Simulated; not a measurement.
# Effect of pressure −2 GPa on Sn

Base system: Sn (space group I4_1/amd, No. 141; a = 5.888 Å, c = 3.185 Å).

Perturbation: a negative pressure, −2 GPa.

The values are results of r2SCAN/PAW, without spin-orbit coupling, earlier PAW set, not measurements. k-mesh 17×17×17 (Γ-centred); smearing 0.05 eV (Fermi–Dirac).

The volume per atom increases by 1.15 Å³ to 28.75 Å³ and the density shrinks by 0.286 g/cm³ (7.14 g/cm³ → 6.86 g/cm³). The lattice parameter a increases by 0.136 bohr to 11.262 bohr. The c/a ratio is 0.541 before and 0.543 after, but this shift can't be put down to the pressure: the base cell keeps a leftover stress of −0.12 GPa along a and +0.17 GPa along c (compression positive), which can change c/a by as much. The shortest interatomic distance rises by 0.072 bohr, from 5.763 bohr to 5.835 bohr and the band gap remains zero.

Cost of the whole job for the changed cell (relaxation, final SCF and bands): roughly 120 core-seconds.

Load acts through the strain it causes; cell and atoms are relaxed under it. Whether these cells are dynamically stable was not tested.
